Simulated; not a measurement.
Consider the following.

```
MgSe
1.0
   -0.01387     2.72667     2.74154
    2.72667    -0.01387     2.74154
    2.71280     2.71280     0.00000
Mg Se
1 1
Direct
  0.00000   0.00000   0.00000
  0.50000   0.50000   0.50000
```

Level of theory: r2SCAN with spin-orbit coupling, rigid bands (plane waves, PAW). Condition of this run: uniaxial stress along [110] of 1 GPa (compression positive) (the target of the relaxation). How the cell was made: cell and atoms relaxed with r2SCAN, then loaded as said.

Task: What conductivity effective mass do dilute electrons have at 300 K?

Result: 0.32 (x), 0.32 (y), 0.28 (z) mₑ.

Task: Predict the hole conductivity mass (n e² τ/σ) at 300 K from the diagonal conductivities along the cube axes x, y and z.

Result: 0.85 (x), 0.85 (y), 0.94 (z) mₑ. The equal values along x and y don't mean that the plane is isotropic: the conductivity also has a large positive xy term, so holes are much lighter along the stress axis [110] than across it, along [1-10].

Task: And the band gap?

Result: 2.31 eV at this level; semilocal functionals usually fall short of the measured gap.

Rigid bands, one relaxation time for all states, no polarons.
